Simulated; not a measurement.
**Band offsets of KTaO3 against SrTiO3**

Offsets in eV, KTaO3 less SrTiO3, by the potential line-up in superlattices of n layers of SrTiO3 and m of KTaO3; lattices are PBE's; HSE06 edges stand on the PBE line-up; where a layer carries a field, the mean of both interfaces. Materials are held in the type named, stable or not. Perovskites are untilted by symmetry, and tetragonal where strained to the in-plane lattice. Plain superlattices have one TiO2/KO and one SrO/TaO2 interface. With left-anion both are TiO2/KO (K4Sr4Ta3Ti5O24, one electron short per cell), with left-cation both are SrO/TaO2 (K3Sr5Ta4Ti4O24, one electron over), so those rows are for layers doped with holes or electrons.

Levels used, each named beside its values: PBE (plane waves to 420 eV, PAW); HSE06 (plane waves to 420 eV, PAW). Geometries and values that name no level are of the first. Spin–orbit coupling is left out; the runs are not spin-polarised. HSE06 ran on meshes of its own (5×5×5); its edges and gaps are taken over the mesh and over extra points off it, mostly where PBE has its edges.

```json
[
 {"type and plane": "(1) cubic perovskite (001)", "in-plane lattice": "KTaO3 -1 %", "n/m": "4/4", "interfaces": "plain", "ΔEv PBE": "-0.25", "ΔEc PBE": "+0.16", "ΔEv HSE06": "-0.33", "ΔEc HSE06": "-0.04"},
 {"type and plane": "(2) cubic perovskite (001)", "in-plane lattice": "KTaO3 -2 %", "n/m": "4/4", "interfaces": "plain", "ΔEv PBE": "-0.18", "ΔEc PBE": "+0.19", "ΔEv HSE06": "-0.27", "ΔEc HSE06": "-0.01"},
 {"type and plane": "(3) cubic perovskite (001)", "in-plane lattice": "KTaO3 +1 %", "n/m": "4/4", "interfaces": "plain", "ΔEv PBE": "-0.25", "ΔEc PBE": "+0.16", "ΔEv HSE06": "-0.32", "ΔEc HSE06": "-0.05"},
 {"type and plane": "(4) cubic perovskite (001)", "in-plane lattice": "KTaO3", "n/m": "4/4", "interfaces": "left-anion", "ΔEv PBE": "-0.33", "ΔEc PBE": "+0.10", "ΔEv HSE06": "-0.41", "ΔEc HSE06": "-0.10"},
 {"type and plane": "(5) cubic perovskite (001)", "in-plane lattice": "KTaO3", "n/m": "4/4", "interfaces": "left-cation", "ΔEv PBE": "-0.37", "ΔEc PBE": "+0.06", "ΔEv HSE06": "-0.45", "ΔEc HSE06": "-0.15"},
 {"type and plane": "(6) cubic perovskite (001)", "in-plane lattice": "KTaO3", "n/m": "4/4", "interfaces": "plain", "ΔEv PBE": "-0.27", "ΔEc PBE": "+0.16", "ΔEv HSE06": "-0.35", "ΔEc HSE06": "-0.04"},
 {"type and plane": "(7) cubic perovskite (001)", "in-plane lattice": "SrTiO3 +3 %", "n/m": "4/4", "interfaces": "plain", "ΔEv PBE": "-0.25", "ΔEc PBE": "+0.16", "ΔEv HSE06": "-0.32", "ΔEc HSE06": "-0.04"},
 {"type and plane": "(8) cubic perovskite (001)", "in-plane lattice": "SrTiO3", "n/m": "4/3", "interfaces": "plain", "ΔEv PBE": "-0.23", "ΔEc PBE": "+0.14", "ΔEv HSE06": "-0.31", "ΔEc HSE06": "-0.06"},
 {"type and plane": "(9) cubic perovskite (001)", "in-plane lattice": "SrTiO3", "n/m": "4/4", "interfaces": "left-anion", "ΔEv PBE": "-0.44", "ΔEc PBE": "-0.07", "ΔEv HSE06": "-0.52", "ΔEc HSE06": "-0.27"},
 {"type and plane": "(10) cubic perovskite (001)", "in-plane lattice": "SrTiO3", "n/m": "4/4", "interfaces": "left-cation", "ΔEv PBE": "-0.38", "ΔEc PBE": "-0.01", "ΔEv HSE06": "-0.46", "ΔEc HSE06": "-0.21"},
 {"type and plane": "(11) cubic perovskite (001)", "in-plane lattice": "SrTiO3", "n/m": "4/4", "interfaces": "plain", "ΔEv PBE": "-0.17", "ΔEc PBE": "+0.20", "ΔEv HSE06": "-0.25", "ΔEc HSE06": "0.00"}
]
```
